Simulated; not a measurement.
Consider the energy of one form of GaP over another. The value is E(A) − E(B), in meV per atom.

A: GaP (P6₃/mmc), 4 atoms in the cell; this is a structure built by hand that this text hasn't matched to a measured one, k-point mesh 12×12×8 on the run's own vectors.
```yaml
crystal:
  lattice:
    - [4.06376, 0.00000, 0.00000]
    - [-2.03188, 3.51932, 0.00000]
    - [0.00000, 0.00000, 5.83792]
  atoms:
    - { symbol: Ga, position: [0.33333, 0.66667, 0.25000] }
    - { symbol: P, position: [0.33333, 0.66667, 0.75000] }
    - { symbol: Ga, position: [0.66667, 0.33333, 0.75000] }
    - { symbol: P, position: [0.66667, 0.33333, 0.25000] }
```

B: GaP (wurtzite, P6₃mc), 4 atoms in the cell; this is a cell whose start was taken from, or built on, an entry of a structure database, and that this text hasn't matched to a measured one, k-point mesh 12×12×6 on the run's own vectors.
```
CELL_PARAMETERS angstrom
      3.88145     0.00000     0.00000
     -1.94073     3.36143     0.00000
      0.00000     0.00000     6.39484
ATOMIC_POSITIONS crystal
  Ga 0.66667 0.33333 0.49995
  Ga 0.33333 0.66667 0.99995
  P  0.66667 0.33333 0.87405
  P  0.33333 0.66667 0.37405
```

All numbers come from an electronic-structure code, plane waves with PAW, its PAW set soft_1, cutoff 420 eV, 500 eV for r2SCAN. The structures are at rest with PBE; other levels are single points on them. Neutral cells; Fermi-Dirac smearing of at most 0.05 eV in the solids, energies taken to zero width. The lattices are those relaxed with PBE, so at other levels the solids can be strained, which adds to the spread. A dispersion term (D3(BJ), or D4 for r2SCAN) was computed beside these levels and is taken off wherever the name lacks it. Space groups of crystals are read within 0.01 Å. Nuclei at rest; no vibrational terms. No phonons were computed, so the higher form may be unstable once its symmetry is let go.

Task: What is the computed value (r2SCAN)?

Result: 403 meV/atom for A less B, so GaP (wurtzite, P6₃mc) (B) lies lower.

Task: What do the other levels give, and how wide is the spread?

Result: 
| Level | value (meV/atom) | less r2SCAN |
|---|---|---|
| PBE | 355 | -48 |

The levels shown span 48 meV/atom, from PBE (355) to r2SCAN (403).
